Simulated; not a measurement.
Take Ti in the hcp (Mg type) structure (space group P6_3/mmc, No. 194; relaxed with 0.1 eV smearing) as the base.

```xyz
2
Lattice="2.9395 0.0000 0.0000 -1.4697 2.5457 0.0000 0.0000 0.0000 4.6539" Properties=species:S:1:pos:R:3 pbc="T T T"
Ti     0.0000     1.6971     3.4904
Ti     1.4697     0.8486     1.1635
```

Cartesian axes are those of the cell as printed.

Calculations: PBE (plane waves to 420 eV, PAW, no spin-orbit coupling), earlier PAW set.

Before the change:

* **Pressure**: 0.0 GPa

Modification: strain tensor (xx, yy, zz, yz, xz, xy) = (−0.95, −0.45, +0.19, +0.62, +0.64, +0.56) %; the atoms relax in the strained cell.

**Question.** Estimate the effect on the energy relative to the base, largest internal atomic displacement and pressure.

**Answer.** The energy rises by 2.2 meV/atom; the largest internal atomic displacement comes out as 0.013 Å; the pressure (mean of the normal stresses, compression positive) goes from zero to 1.4 GPa.

Stability against distortions was not tested. All final runs are without spin polarisation.

The program is an electronic-structure code.
